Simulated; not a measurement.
Start of a relaxation of fcc Cu (0 0 1) on cubic ZrO2 (0 0 1) (film strained to the substrate, faces as cut), prepared with a machine-learned potential:

```xyz
28
Lattice="3.6176 0.0000 -0.0283 0.0000 3.6176 -0.0367 0.0823 -0.8880 26.6009" Properties=species:S:1:pos:R:3 pbc="T T T"
O      1.8756    -0.2175     2.0444
O      3.6919     1.6049     2.4579
O      1.8279    -0.1113     7.3046
O      3.6426     1.7027     7.7684
O      3.6387     1.6707     5.1332
O      1.8326    -0.1410     4.6818
O      1.9850    -0.0589    12.6144
O      3.7933     1.7504    13.0171
O      3.6965     1.7278    10.3902
O      1.8772    -0.0864     9.9393
Zr     3.6268    -0.1941     3.5822
Zr     1.9036     1.5716     1.0009
Zr     3.6793    -0.0944     8.8623
Zr     1.8382     1.6859     6.2162
Zr     3.8331    -0.0531    14.0718
Zr     1.8896     1.7414    11.4948
Cu     2.3396     1.8935    18.0791
Cu     0.5191     0.0849    18.1030
Cu     0.5053     1.8747    16.2828
Cu     2.2721     0.0698    16.2702
Cu     2.3828     1.9534    21.6991
Cu     0.5715     0.1405    21.7308
Cu     0.5569     1.9183    19.8969
Cu     2.3638     0.1110    19.9003
Cu     2.4059     2.0455    25.3001
Cu     0.5496     0.2057    25.3781
Cu     0.5808     1.9833    23.5201
Cu     2.3792     0.1835    23.5270
```

Method: PBE (plane waves to 420 eV, PAW). Spin–orbit coupling is left out; the runs are not spin-polarised. Its k-point mesh 9×9×1, Fermi–Dirac width 0.05 eV.

Held fixed: cell quantities a, b, gamma; free forces relaxed under 0.04 eV/Å.

Question: What does it relax into, and how much energy is released?

Answer: The energy falls by 0.281 eV, and the end has space group P1.

```xyz
28
Lattice="3.6176 0.0001 -0.0200 -0.0003 3.6169 -0.0787 0.1414 -1.1985 26.3951" Properties=species:S:1:pos:R:3 pbc="T T T"
O      2.0549    -0.4232     2.0644
O      3.8659     1.3960     2.4182
O      2.0695    -0.2954     7.2286
O      3.8811     1.5248     7.6890
O      3.8728     1.4642     5.0618
O      2.0631    -0.3565     4.6278
O      2.1114    -0.1797    12.4995
O      3.9222     1.6375    12.8532
O      3.9029     1.5827    10.2897
O      2.0902    -0.2364     9.8558
Zr     3.8656    -0.3894     3.5528
Zr     2.0508     1.3632     1.0264
Zr     3.8937    -0.2608     8.7829
Zr     2.0704     1.4906     6.1344
Zr     3.9290    -0.1492    13.8911
Zr     2.0997     1.6052    11.3648
Cu     2.1520     1.7476    17.9105
Cu     0.3425    -0.0615    17.9366
Cu     0.3320     1.7074    16.1031
Cu     2.1382    -0.1033    16.0278
Cu     2.1725     1.8288    21.5353
Cu     0.3631     0.0200    21.5785
Cu     0.3539     1.7875    19.7188
Cu     2.1621    -0.0207    19.7542
Cu     2.1897     1.9120    25.1509
Cu     0.3793     0.1043    25.3051
Cu     0.3725     1.8692    23.3435
Cu     2.1808     0.0620    23.3961
```
